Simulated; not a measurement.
The reference is ZrSiO₄ (space group I4_1/amd, No. 141).

```yaml
crystal:
  lattice:
    - [-3.31158, 3.31158, 2.99453]
    - [3.31158, -3.31158, 2.99453]
    - [3.31158, 3.31158, -2.99453]
  atoms:
    - { symbol: O, position: [0.13685, 0.32089, 0.81595] }
    - { symbol: O, position: [0.61315, 0.92911, 0.68405] }
    - { symbol: O, position: [0.24506, 0.92911, 0.31595] }
    - { symbol: O, position: [0.50494, 0.32089, 0.18405] }
    - { symbol: O, position: [0.67911, 0.86315, 0.18405] }
    - { symbol: O, position: [0.07089, 0.75494, 0.68405] }
    - { symbol: O, position: [0.07089, 0.38685, 0.31595] }
    - { symbol: O, position: [0.67911, 0.49506, 0.81595] }
    - { symbol: Si, position: [0.50000, 0.50000, 0.00000] }
    - { symbol: Si, position: [0.25000, 0.75000, 0.50000] }
    - { symbol: Zr, position: [0.75000, 0.25000, 0.50000] }
    - { symbol: Zr, position: [0.00000, 0.00000, 0.00000] }
```

Computed with plane-wave PAW DFT at the r2SCAN level (unnamed code 500 eV), no spin-orbit coupling, earlier PAW set.

Base values:

The density comes out as 4.63 g/cm³ and the band gap comes out as 5.25 eV. The width of the top valence band is 0.87 eV and the shortest interatomic distance is 1.624 Å. The gap character comes out as indirect, Γ → P–N (33 % along).

It is then changed as follows: a hydrostatic pressure of 60 GPa.

How does this affect the density, band gap, width of the top valence band, shortest interatomic distance and gap character?

The density grows by 0.904 g/cm³ (4.63 g/cm³ → 5.54 g/cm³); the band gap increases by 1.06 eV to 6.31 eV; the width of the top valence band grows by 0.03 eV (0.87 eV → 0.90 eV); the shortest interatomic distance falls by 0.072 Å to 1.552 Å; the gap character changes from indirect, Γ → P–N (33 % along) to indirect, N → P–N (25 % along).

Load acts through the strain it causes; cell and atoms are relaxed under it. No phonon test of stability was made. No other phases were tried under pressure.
